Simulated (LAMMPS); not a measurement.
Speed at which Al (fcc) grows into its undercooled melt at 650 K on three faces.

Method: classical MD, pair style eam/alloy, file AlCu.eam.alloy (LAMMPS).

```tsv
face	speed
001	107 ± 8 m/s
110	61 ± 2 m/s
111	73 ± 4 m/s
```

Each speed comes from one short run in a small cell. Uncertainties are statistical within that run and leave out scatter between runs and the potential's own error, so the order of 110 and 111 isn't settled.
